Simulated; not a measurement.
We look at the energy of the reaction as written. Reaction: cell B + Al (fcc) → cell A. A negative value means that the right-hand side lies lower.

Cell A: a stack of composition AlSi14H8O32 on the in-plane vectors of AlNi (CsCl type, Pm-3m) (110), but not a cut of that crystal, 55 atoms, rectangular cell of 8.68 × 8.18 Å (71.0 Å²), symmetry P1 within 0.02 Å, 11.2 Å thick under 18 Å of vacuum, so it may be strained; planes from bottom to top: H2O2 | Si2H2O6 | Si4O8 | Si8H2O15 | H | AlHO, its two faces unlike (dipole correction applied); a model cell; partly filled levels with PBE; an odd number of electrons, yet run without spin at every level, so the unpaired electron is spread evenly over both spins and the cell can lie too high in energy; k-point mesh 4×5×1.
```xyz
55
Lattice="8.6802 0.0000 0.0000 0.0000 8.1837 0.0000 0.0000 0.0000 29.1220" Properties=species:S:1:pos:R:3 pbc="T T T"
O      8.3687     0.4184    16.8770
O      7.4801     7.8220    12.8327
O      8.1255     5.0422    17.9278
O      5.9580     7.6496    16.0502
O      1.7985     2.1303    15.5591
O      6.2976     4.1338    15.9608
O      1.1245     0.1301    13.9177
O      3.3003     1.5930    13.4806
O      5.8115     6.4560    11.2365
O      5.1555     3.4681    13.7426
O      1.7125     3.9843    17.6148
O      3.8614     3.1223    11.5060
O      3.3374     8.1115    15.4641
O      1.0169     7.8999    11.2912
O      6.3476     3.6392    10.9720
O      6.8025     1.7275    15.0517
O      0.5829     5.8691    12.9618
O      8.0250     3.7511    13.8944
O      4.9995     7.3028    13.5634
O      6.1793     1.5954    17.6905
O      5.0884     5.2264    18.1028
O      0.8271     5.2252    15.5130
O      2.2658     4.0085    13.5426
O      5.5900     0.9918    11.6046
O      2.0652     1.2888    17.9363
O      4.2195     5.6732    15.6452
O      1.4758     6.7783    17.5547
O      3.9758     3.0937    16.7983
Si     4.6507     7.1841    15.1611
Si     5.9563     7.7163    12.2924
Si     5.2125     2.4177    10.8565
Si     0.8564     5.3086    17.1479
Si     0.9005     0.0824    17.9812
Si     6.8681     0.7853    16.3870
Si     0.7725     4.6366    13.9992
Si     4.8583     4.5362    16.6481
Si     6.5877     3.2891    14.5903
Si     0.3862     7.4689    12.7361
Si     2.3592     0.9134    14.6020
Si     2.3751     2.6223    17.0204
Si     6.3889     5.1802    10.3758
Si     3.6219     3.1418    13.1244
H      7.3521     5.6233    17.8428
H      0.6768     7.3521    10.5621
H      5.2910     1.9749    17.4784
H      5.3564     4.5847    18.8298
O      4.9795     2.0361     9.2839
H      4.9409     2.8243     8.7145
O      0.3269     8.1318    19.4928
H     -0.0832     8.9705    19.8400
O      7.9742     5.5476    10.0877
H      8.5662     4.7812    10.0574
O      5.4831     5.0802     8.9960
H      5.1000     5.9106     8.6782
Al     6.9384     2.7201    19.4490
```

Cell B: a stack of composition Si14H8O32 on the in-plane vectors of AlNi (CsCl type, Pm-3m) (110), but not a cut of that crystal, 54 atoms, rectangular cell of 8.68 × 8.18 Å (71.0 Å²), symmetry P1 within 0.02 Å, 11.3 Å thick under 18 Å of vacuum, so it may be strained; planes from bottom to top: H2O2 | Si2H2O6 | Si4O8 | Si8H3O15 | O | H, its two faces unlike (dipole correction applied); a model cell; spin state with PBE: run without spin, k-point mesh 4×5×1.
```xyz
54
Lattice="8.6802 0.0000 0.0000 0.0000 8.1837 0.0000 0.0000 0.0000 29.1220" Properties=species:S:1:pos:R:3 pbc="T T T"
O      8.3711     0.2680    16.6822
O      7.3756     7.7833    12.9034
O      8.0046     5.4334    17.9970
O      5.8519     7.6761    16.0717
O      1.6743     2.0957    15.5911
O      6.2596     4.1191    16.0036
O      1.0719     0.1829    13.8333
O      3.2947     1.6230    13.5900
O      5.7217     6.4278    11.2890
O      5.1084     3.5201    13.7737
O      1.4555     3.9329    17.6603
O      3.7733     3.1139    11.5712
O      3.1931     8.0545    15.4850
O      0.8239     7.8524    11.2380
O      6.2550     3.6059    11.0064
O      6.7287     1.7256    15.0553
O      0.5361     5.8802    13.0013
O      7.9701     3.7577    13.9275
O      4.8833     7.2656    13.6102
O      6.3038     1.5765    17.7112
O      5.1577     4.9943    18.2261
O      0.7114     5.2478    15.5645
O      2.2068     4.0232    13.6247
O      5.4918     0.9633    11.6604
O      1.9551     1.3038    17.9708
O      4.1634     5.6677    15.7601
O      1.5253     6.7698    17.6095
O      3.7892     3.1901    16.7962
Si     4.5505     7.1676    15.2186
Si     5.8527     7.6854    12.3522
Si     5.1113     2.3893    10.9124
Si     0.7689     5.3505    17.1857
Si     0.8461     0.0783    17.8328
Si     6.8237     0.7725    16.3812
Si     0.7028     4.6510    14.0416
Si     4.8248     4.4906    16.7139
Si     6.5312     3.2936    14.6261
Si     0.2842     7.4668    12.7306
Si     2.2791     0.9097    14.6165
Si     2.2574     2.6484    17.0266
Si     6.2813     5.1512    10.4195
Si     3.5711     3.1688    13.1951
H      7.9981     6.1922    18.6103
H      0.4590     7.2594    10.5555
H      6.7374     1.3110    18.5380
H      6.1301     5.0813    18.3180
O      4.8544     2.0004     9.3452
H      4.8028     2.7861     8.7736
O     -0.0311     8.2164    19.2502
H      0.4620     8.3805    20.0674
O      7.8654     5.5189    10.1135
H      8.4498     4.7488    10.0472
O      5.3584     5.0556     9.0513
H      4.9661     5.8863     8.7453
```

Reference: Al (fcc, Fm-3m), 1 atom in the cell, k-point mesh 26×26×26 on the run's own vectors. Conventional cell: a = 4.0416 Å, b = 4.0416 Å, c = 4.0416 Å, α = 90.00°, β = 90.00°, γ = 90.00°.

All numbers come from an electronic-structure code, plane waves with PAW, the program's default PAW set, cutoff 420 eV, 500 eV for r2SCAN. The structures are at rest with PBE, within the held lattices; other levels are single points on them. Neutral cells; Fermi-Dirac smearing of at most 0.10 eV in the solids, energies taken to zero width. The lattices are those relaxed with PBE or held as stated, so at other levels the solids can be strained, which adds to the spread. Larger cells are relaxed on a coarser mesh till forces fall under 0.03 eV/Å, which some starts already meet. A dispersion term (D3(BJ), or D4 for r2SCAN) was computed beside these levels and is taken off wherever the name lacks it. Static lattices, no vibrational contributions. Cells are local rest points, mostly with their start's symmetry. No correction for cell size.

### Question
Predict the value from PBE, with both cells held without spin.

### Answer
2.74 eV, for cell B + Al (fcc) → cell A.

### Question
How does the value move with the functional, still without spin? (Letting cell A polarise could change this shift.)

### Answer
```tsv
Level	value (eV)	less PBE
r2SCAN	3.04	0.30
```

The levels shown span 0.30 eV, from PBE (2.74) to r2SCAN (3.04).
